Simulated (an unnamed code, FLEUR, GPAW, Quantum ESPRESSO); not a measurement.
**Code comparison for Co3Si (P6_3/mmc, 8 atoms in the cell)**

Self-consistent single point, at a second geometry (lattice scaled by 0.98). First geometry:

```
CELL_PARAMETERS angstrom
      5.06406     0.00000     0.00000
     -2.53203     4.38560     0.00000
      0.00000     0.00000     4.04271
ATOMIC_POSITIONS crystal
  Co 0.16748 0.33495 0.75000
  Co 0.83252 0.66505 0.25000
  Co 0.83252 0.16748 0.25000
  Co 0.16748 0.83252 0.75000
  Co 0.66505 0.83252 0.75000
  Co 0.33495 0.16748 0.25000
  Si 0.66667 0.33333 0.75000
  Si 0.33333 0.66667 0.25000
```

Shared settings, as the unnamed code writes them: kpoints.mp_grid.grid = 5 5 6; scf.occupations.method = gaussian; scf.occupations.width = 0.0037 Ry. Potentials and cutoffs stand in the table.

| code | model | ΔF from the first geometry (meV/atom) | pressure (GPa) | largest force (eV/Å) | cutoff |
|---|---|---|---|---|---|
| unnamed code | PBEsol, PAW files made with PBE | -70.6 | -11.12 | 0.238 | default |
| FLEUR | PBEsol, all-electron FLAPW (FLEUR), scalar-relativistic valence | – | – | 0.232 | Kmax 4.6 1/bohr |
| Quantum ESPRESSO | PBEsol, PSlibrary PAW (PBE) pseudopotentials | -68.5 | -11.69 | 0.236 | 50 Ry |
| GPAW | PBEsol, GPAW PAW datasets PBEsol (made by gpaw-setup) | -63.4 | -9.23 | 0.250 | 800 eV |

For Quantum ESPRESSO (by 1.2 GPa) the energy change implies a higher mean pressure, against the two pressures, than for the other programs: a sign of finite-basis (Pulay) stress.

A dash marks a value that a program does not give, or that is left out as unsure.

Spin polarisation is off in all the programs, so the values are for a non-magnetic state. A metal this rich in cobalt may well be ferromagnetic, which would change the pressure and the energy differences; no magnetic state was tried here.

The spread over the programs that give each value: ΔF from the first geometry within 7.2 meV/atom; pressure within 2.46 GPa; largest force within 0.018 eV/Å.

FLEUR treats all electrons, but the usual bases taken here (sphere radii, linearisation, local orbitals, empty states) were not tested for convergence, so the values are no reference for the others. The unnamed code's pressure is given at a fixed set of plane waves, as the other plane-wave codes print theirs; with its correction for the finite basis it is -11.00 GPa. In the pressure, GPAW (by 1.89) lies more than 1 GPa from the median of the plane-wave programs.

The starting cell comes from a database of computed structures (which also holds hypothetical and non-ambient phases and stackings), without a prior relaxation at this level. Its lattice was rescaled by a random factor within 2.5 % of one. For this run, on top of that: lattice scaled by 0.98.

Keys are those of the unnamed code.
